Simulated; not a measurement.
The starting structures come from a database of crystals and need not be the phases stable at ambient conditions.

By LDA and PBEsol, the system below comes out a metal.

Given:

```
CELL_PARAMETERS angstrom
      2.65853     0.00000     0.00000
     -1.32926     3.35362     0.00000
      1.32926     0.00000     3.35362
ATOMIC_POSITIONS crystal
  Si 0.25000 0.50000 0.50000
  Si 0.50000 0.00000 0.00000
```

Space group of this cell: I4_1/amd. The cell is taken as given; by PBEsol its mean pressure is 0.8 GPa.

The current runs along the normal of the first two printed vectors, the (110) plane. All runs by the program, plane waves and PAW, without spin-orbit coupling; the base is PBEsol.

| run | mean pressure (GPa) | G/A, both spins (10¹⁵ S/m²) |
|---|---|---|
| base | 0.8 | 1.20 |
| all lengths scaled by 0.98 | 9.0 | 1.24 |
| all lengths scaled by 1.02 | -5.4 | ? |
| lda in place of pbesol | -0.8 | 1.20 |
| lengths across the current scaled by 0.98, ions clamped | 5.8 | ? |
| lengths across the current scaled by 1.02, ions clamped | -3.5 | 1.19 |
| lengths along the current scaled by 0.97, ions clamped | 4.9 | ? |
| lengths along the current scaled by 1.03, ions clamped | -2.7 | 1.25 |

### Question
Some entries are withheld; supply them.

### Answer

- all lengths scaled by 1.02, G/A, both spins (10¹⁵ S/m²): 1.17
- lengths across the current scaled by 0.98, ions clamped, G/A, both spins (10¹⁵ S/m²): 1.29
- lengths along the current scaled by 0.97, ions clamped, G/A, both spins (10¹⁵ S/m²): 1.21
